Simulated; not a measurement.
Substrate model: beta-cristobalite SiO2(100) with geminal silanols, 2x2 cell, lowest Si atoms H-capped and held; cell 10.3 x 10.3 Å; in-plane lattice constant set by hand; about 5 Å thick over the host's atoms, 20 atoms held. Level of theory: PBE-D3(BJ) (plane waves to 420 eV, PAW). Sampling: 1x1x1 k points. The slab states were run without spin polarisation. Results hold for this slab, coverage and mesh. All energies are electronic energies at 0 K, without vibrations. Each state was relaxed from one prepared geometry.

One SiF4 a cell is brought to beta-cristobalite SiO2(100) with geminal silanols. Relaxed result near the molecule:

```csv
atom,x (Å),y (Å),z (Å)
O(36),1.541,10.329,6.546
H(37),1.530,9.528,7.093
H(45),3.190,10.827,6.627
O(46),6.694,10.315,6.566
H(47),6.583,9.584,7.196
O(50),4.050,5.896,6.757
H(51),3.119,5.607,6.576
Si(a0),4.006,7.865,8.868
F(a1),2.709,8.077,7.985
F(a2),3.992,6.462,9.580
F(a3),5.345,8.087,8.050
F(a4),3.976,8.973,9.994
```

Problem. What is the adsorption energy against the free SiF4 and the slab before, and how much of it is dispersion?

Solution. -0.44 eV (negative: bound); the D3 term gives -0.26 eV of it. Its closest contacts to the rest of the cell: F(a1)...H(37) 2.07 Å, F(a3)...H(47) 2.12 Å, F(a1)...O(50) 2.84 Å.

The cristobalite slab is an idealised model of a hydroxylated silica surface, not a relaxed bulk phase.
